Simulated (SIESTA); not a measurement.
# Several settings converged on Fe₃Ge (P4mm, 4 atoms in the cell)

```yaml
crystal:
  lattice:
    - [3.64952, 0.00000, 0.00000]
    - [0.00000, 3.64952, 0.00000]
    - [0.00000, 0.00000, 3.64952]
  atoms:
    - { symbol: Fe, position: [0.01370, 0.50000, 0.50000], spin: 4.0 }
    - { symbol: Fe, position: [0.50000, 0.00000, 0.50000], spin: 4.0 }
    - { symbol: Fe, position: [0.50000, 0.50000, 0.00000], spin: 4.0 }
    - { symbol: Ge, position: [0.00000, 0.00000, 0.00000] }
```
(The spins are starting values, not results.)

Base method: SIESTA with GGA PBEsol, numerical atomic orbitals DZP, PseudoDojo PBEsol standard norm-conserving potentials (rewritten from UPF to PSML).

Base settings: XC.functional = GGA; XC.authors = PBEsol; potentials = PseudoDojo PBEsol standard; PAO.BasisSize = DZP; PAO.EnergyShift = 0.01 Ry; MeshCutoff = 400 Ry; kgrid.MonkhorstPack = 3 3 3; OccupationFunction = MP; OccupationMPOrder = 0; ElectronicTemperature = 1160.45 K.

**The cutoff of the real-space grid**

The second cell is the first with its lattice scaled by 0.98.

The k-mesh stays at the base's, so the ladder's end is converged at best in this setting alone.

Only quantities that move along the ladder and can be compared are tabulated.

```tsv
MeshCutoff	free energy less the last step's (meV/atom)	energy of the compressed cell less the first (meV/atom)	pressure (GPa)	largest difference of a force vector from the last step's (eV/Å)
180 Ry (187 Ry used)	-12.15	-17.23	-5.63	0.020
220 Ry (269 Ry used)	-4.53	-20.96	-5.74	0.007
280 Ry (332 Ry used)	-2.30	-19.66	-6.07	0.020
400 Ry (478 Ry used)	-0.61	-17.35	-5.99	0.023
700 Ry (747 Ry used)	0.00	-17.49	-6.13	0.000
```

Coarsest MeshCutoff that holds the energy of the compressed cell less the first within 0.5 meV/atom of the last step, with all finer ones: 400 Ry (478 Ry used); the step before is off by 2.2 meV/atom. The cutoffs in brackets are the first cell's. At 220 and 280 Ry the compressed cell gets fewer grid points along each axis than the first, so the energy differences in these two rows include a change of grid; in the other rows both cells have the same number of points.

Coarsest MeshCutoff that holds the pressure within 0.2 GPa: not settled: the last two steps still differ by 0.14 GPa, over half the tolerance, so the ladder does not show it.

Coarsest MeshCutoff that holds the forces within 0.01 eV/Å: not settled: the last two steps still differ by 0.023 eV/Å, over half the tolerance, so the ladder does not show it.

**The setting basis size**

Level: DFT, GGA PBEsol, numerical atomic orbitals of the size given in each row, PseudoDojo PBEsol standard norm-conserving potentials (rewritten from UPF to PSML).

Moved along: PAO.BasisSize.

The second cell is the first with its lattice scaled by 0.98.

The mesh stays at the base's, so the ladder's end is converged at best in this setting alone.

The sets are ordered by size and need not be nested.

Only quantities that move along the ladder and can be compared are tabulated.

The net moment changes with the basis, so the steps between rows in energy, pressure and forces include a change of magnetisation.

```csv
basis (functions),energy of the compressed cell less the first (meV/atom),pressure (GPa),largest difference of a force vector from the last step's (eV/Å),net moment (μB/atom)
SZ (39),49.98,3.91,0.196,2.056
SZP (53),24.35,-1.19,0.036,1.648
DZ (61),-43.05,-15.46,0.167,1.868
DZP (75),-17.35,-5.99,0.045,1.802
TZP (97),-14.48,-5.32,0.012,1.796
TZDP (111),-22.67,-8.11,0.000,1.715
```

Coarsest basis (functions) that holds the forces within 0.02 eV/Å: not settled: the last two steps still differ by 0.012 eV/Å, over half the tolerance, so the ladder does not show it.

Coarsest basis (functions) that holds the energy of the compressed cell less the first within 2 meV/atom: not settled: the last two steps still differ by 8.2 meV/atom, over half the tolerance, so the ladder does not show it.

Coarsest basis (functions) that holds the net moment within 0.05 μB/atom: not settled: the last two steps still differ by 0.081 μB/atom, over half the tolerance, so the ladder does not show it.

**The relaxed cell against the cutoff**

On Fe3Ge (Pm-3m, 4 atoms in the cell): atoms on their sites.

In this ladder: MD.TypeOfRun = CG; MD.Steps = 40; MD.MaxForceTol = 0.02 eV/Ang; MD.VariableCell = true; MD.MaxStressTol = 0.05 GPa.

The k-mesh stays at the base's, so the ladder's end is converged at best in this setting alone.

Only quantities that move along the ladder and can be compared are tabulated.

```tsv
MeshCutoff	relaxed volume (Å³/atom)	relaxation steps
200 Ry (222 Ry used)	11.415	8
240 Ry (280 Ry used)	11.464	6
340 Ry (346 Ry used)	11.447	10
480 Ry (497 Ry used)	11.478	6
800 Ry (885 Ry used)	11.444	6
```

Coarsest MeshCutoff that holds the relaxed volume within 0.023 Å³/atom: not settled: the last two steps still differ by 0.034 Å³/atom, over half the tolerance, so the ladder does not show it.

At the lowest cutoff the cell relaxes to a volume 0.3 % smaller than at the highest, which is no more than the scatter between the last two steps.

On the base run: the starting cell comes from a database of computed structures (which also holds hypothetical and non-ambient phases and stackings), without a prior relaxation at this level. Its lattice was rescaled by up to half a per cent. One atom was moved a little off its site on purpose. The magnetic order is the one reached from the typed start; others were not searched systematically. Values carry the incompleteness of an atom-centred basis. Without a gap this mesh is coarse (it stands for a supercell whose shortest vector is 11 Å).

Left out of this page: 4 runs of the series outside the window shown, repeating another row's setting, or not comparable.
